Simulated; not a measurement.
## A computed series for CsPbBr3: response to strain

Start from CsPbBr3 in the cubic perovskite structure (space group Pm-3m, No. 221; a = 5.8721 Å).

Strains are applied to the cell and any free atomic positions relax.

Computed with PBEsol (PAW; 420 eV plane waves; no spin-orbit coupling).

Notes on the quantities. energy relative to the base: free energy F; electron mass: degenerate bands, along [100].

| case | hole mass | energy relative to the base | electron mass | volume per atom |
|---|---|---|---|---|
| base | 0.13 mₑ (at R) | 0 meV/atom | 0.077, 0.74, 0.74 mₑ (at R) | 40.50 Å³ |
| isotropic strain +0.60 % | 0.14 mₑ (at R) | +0.9 meV/atom | 0.080, 0.76, 0.76 mₑ (at R) | 41.23 Å³ |
| isotropic strain +1.20 % | 0.15 mₑ (at R) | +3.4 meV/atom | 0.083, 0.78, 0.78 mₑ (at R) | 41.97 Å³ |
| isotropic strain +1.80 % | 0.16 mₑ (at R) | +7.4 meV/atom | 0.086, 0.80, 0.80 mₑ (at R) | 42.72 Å³ |
| isotropic strain +2.40 % | 0.17 mₑ (at R) | +13 meV/atom | 0.088, 0.82, 0.82 mₑ (at R) | 43.48 Å³ |
| isotropic strain +3.00 % | 0.18 mₑ (at R) | +20 meV/atom | 0.091, 0.84, 0.84 mₑ (at R) | 44.25 Å³ |

Spin-orbit coupling, missing from the scalar runs, can matter with Pb. The levels and masses belong to the bands next to the band gap. Effective masses come from finite differences of ±0.01 Å⁻¹. No phonon test of stability was made. Many cubic perovskites are stable only at high temperature; tilts and polar distortions were not tested. This is not the structure that CsPbBr3 has at room temperature and ambient pressure.
